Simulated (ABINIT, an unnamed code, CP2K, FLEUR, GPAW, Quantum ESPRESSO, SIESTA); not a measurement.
**SnO (Cmc2_1, 8 atoms in the cell) computed with different codes at matched settings**

Self-consistent single point.

```yaml
crystal:
  lattice:
    - [2.25090, -2.77840, 0.00000]
    - [2.25090, 2.77840, 0.00000]
    - [0.00000, 0.00000, 12.15414]
  atoms:
    - { symbol: Sn, position: [0.97221, 0.02779, 0.99983] }
    - { symbol: Sn, position: [0.02779, 0.97221, 0.49983] }
    - { symbol: Sn, position: [0.62356, 0.37644, 0.77072] }
    - { symbol: Sn, position: [0.37644, 0.62356, 0.27072] }
    - { symbol: O, position: [0.59271, 0.40729, 0.94945] }
    - { symbol: O, position: [0.40729, 0.59271, 0.44945] }
    - { symbol: O, position: [0.00475, 0.99525, 0.82154] }
    - { symbol: O, position: [0.99525, 0.00475, 0.32154] }
```

All programs got the same cell, k-point mesh and kind of occupations (some realise fixed ones as a very narrow smearing) (in the unnamed code's words: kpoints.mp_grid.grid = 4 4 2; scf.occupations.method = fixed); potentials, basis and cutoffs are each program's usual ones.

| code | model | pressure (GPa) | largest force (eV/Å) | gap on the mesh (eV) | k-points | cutoff |
|---|---|---|---|---|---|---|
| unnamed code | PBEsol, PAW files made with PBE | -3.84 | 0.385 | 1.656 | 14 | default |
| FLEUR | PBEsol, all-electron FLAPW (FLEUR), scalar-relativistic valence | – | 0.450 | 1.670 | 14 | Kmax 4.3 1/bohr |
| Quantum ESPRESSO | PBEsol, GBRV 1.5 ultrasoft (PBESOL) pseudopotentials | -3.52 | 0.348 | 1.656 | 14 | 40 Ry |
| SIESTA | GGA PBEsol, numerical atomic orbitals DZP, PseudoDojo PBEsol standard norm-conserving potentials (rewritten from UPF to PSML) | -2.37 | 0.188 | 1.611 | 23 | grid 400 Ry |
| GPAW | PBEsol, GPAW PAW datasets PBEsol (made by gpaw-setup) | – | 0.456 | 1.650 | 14 | 900 eV |
| ABINIT | PBEsol, PAW (JTH v2.0 PBE PAW, files made for PBE) | -4.04 | 0.390 | 1.657 | 14 | 653 eV |
| CP2K | PBEsol, GPW, DZVP-MOLOPT-SR-GTH basis, GTH-PBE potentials (GTH_POTENTIALS) | 0.98 | 0.396 | 1.564 | 20 | grid 450 Ry |

Size of the force on each atom (eV/Å): Sizes of forces hide their directions.

| code | Sn1 | Sn2 | Sn3 | Sn4 | O5 | O6 | O7 | O8 |
|---|---|---|---|---|---|---|---|---|
| unnamed code | 0.373 | 0.373 | 0.385 | 0.385 | 0.153 | 0.153 | 0.152 | 0.152 |
| FLEUR | 0.437 | 0.437 | 0.450 | 0.450 | 0.228 | 0.228 | 0.227 | 0.227 |
| Quantum ESPRESSO | 0.334 | 0.334 | 0.348 | 0.348 | 0.146 | 0.146 | 0.144 | 0.144 |
| SIESTA | 0.188 | 0.188 | 0.147 | 0.147 | 0.163 | 0.163 | 0.144 | 0.144 |
| GPAW | 0.443 | 0.443 | 0.456 | 0.456 | 0.207 | 0.207 | 0.209 | 0.209 |
| ABINIT | 0.381 | 0.381 | 0.390 | 0.390 | 0.191 | 0.191 | 0.191 | 0.191 |
| CP2K | 0.396 | 0.396 | 0.380 | 0.380 | 0.195 | 0.195 | 0.178 | 0.178 |

A dash marks a value that a program does not give, or that is left out as unsure.

Gaps are read on the mesh. Another mesh or the band path gives a smaller gap, so these values are not converged in the mesh.

The spread over the programs that give each value: pressure within 5.02 GPa; largest force within 0.268 eV/Å; gap on the mesh within 0.106 eV.

The starting cell comes from a database of computed structures (which also holds hypothetical and non-ambient phases and stackings), without a prior relaxation at this level. Its lattice was rescaled by a random factor within 2.5 % of one. On the unnamed code's run: In the base run, with a pressure of about -4 GPa the cell is away from its equilibrium volume at this level. Another mesh or the band path of this cell gives a smaller gap, so this value is not converged in the mesh.

### Question
Why do the programs differ, and what cannot be compared?

### Answer
Differences of this kind can come from the potentials, where these differ, and from what each basis and cutoff leave unconverged. The valence holds different numbers of electrons (unnamed code 80, FLEUR 80, Quantum ESPRESSO 80, SIESTA 80, GPAW 80, ABINIT 80, CP2K 40). The zero of total energies and Fermi levels follows the potentials and each program's conventions, so they are not compared here. SIESTA and CP2K use small atom-centred bases, whose incompleteness enters pressures, forces and empty levels differently from a plane-wave cutoff. FLEUR treats all electrons, but the usual bases taken here (sphere radii, linearisation, local orbitals, empty states) were not tested for convergence, so the values are no reference for the others. The unnamed code's pressure is given at a fixed set of plane waves, as the other plane-wave codes print theirs; with its correction for the finite basis it is -3.64 GPa. The pressure of GPAW is left out: its cutoff lies under the one at which its stress was checked. The programs reduce the same mesh by symmetry to different extents, which changes the work and not the result. In the pressure, SIESTA (by 1.46) and CP2K (by 4.81) lie more than 1 GPa from the median of the plane-wave programs. In the force vectors, SIESTA lies up to 0.497 eV/Å from the median of the plane-wave programs. Quantum ESPRESSO and CP2K ran the same crystal in turned axes, so their force components can be compared only after turning them back; the sizes of the forces do not depend on the axes.

Keys are those of the unnamed code.
